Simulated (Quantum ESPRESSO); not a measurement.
Convergence series on the (001) slab of Sc (cut from a parent of space group no. 194; 4 atoms in the cell)

```
Sc
1.0
    3.27279     0.00000     0.00000
   -1.63639     2.83432     0.00000
    0.00000     0.00000    21.99890
Sc
4
Cartesian
  0.00000   1.88955   7.00001
  1.63640   0.94477   9.66629
  0.00000   1.88955  12.33261
  1.63640   0.94477  14.99889
```

Computed with PBE, SSSP 1.1.2 efficiency (PBE) pseudopotentials (plane waves; Quantum ESPRESSO 7.5).

The starting cell comes from a database of computed structures (which also holds hypothetical and non-ambient phases and stackings), without a prior relaxation at this level. The slab is cut from that crystal, and its faces are unrelaxed. Its lattice was rescaled in the plane by a random factor within 2.5 % of one.

Held fixed: ecutwfc = 60 Ry; occupations = smearing; smearing = fd; degauss = 0.0073499 Ry; mixing_mode = local-TF; potentials = {Sc: Sc_ONCV_PBE-1.0.oncvpsp.upf}; K_POINTS = automatic 12 12 1 0 0 0; conv_thr = 1e-11 Ry; mixing_beta = 0.3.

ΔF is the free energy per atom less that of the last row (28.0).

| vacuum between outermost atoms (Å) | ΔF (meV/atom) | largest force (eV/Å) | plane waves | iterations |
|---|---|---|---|---|
| 3.0 | -336.6 | 0.342 | 5433 | 23 |
| 4.0 | -184.6 | 0.307 | 5929 | 36 |
| 5.0 | -71.8 | 0.257 | 6425 | 27 |
| 6.0 | -21.3 | 0.231 | 6911 | 28 |
| 8.0 | -0.87 | 0.234 | 7917 | 34 |
| 10.0 | -0.03 | 0.244 | 8909 | 38 |
| 12.0 | 0.01 | 0.246 | 9903 | 39 |
| 14.0 | 0.00 | 0.246 | 10875 | 27 |
| 15.0 | 0.01 | 0.245 | 11369 | 37 |
| 18.0 | -0.01 | 0.245 | 12847 | 33 |
| 22.0 | 0.01 | 0.246 | 14857 | 32 |
| 28.0 | 0.00 | 0.246 | 17777 | 45 |

Largest force within 0.02 eV/Å of the last row: from vacuum between outermost atoms (Å) = 5.0 on; the one before it is off by 0.062 eV/Å. The value it settles on is 0.246 eV/Å at this level of theory and with the other settings as held.

Energy within 5 meV/atom of the last row: from vacuum between outermost atoms (Å) = 8.0 on; the one before it is off by 21 meV/atom.
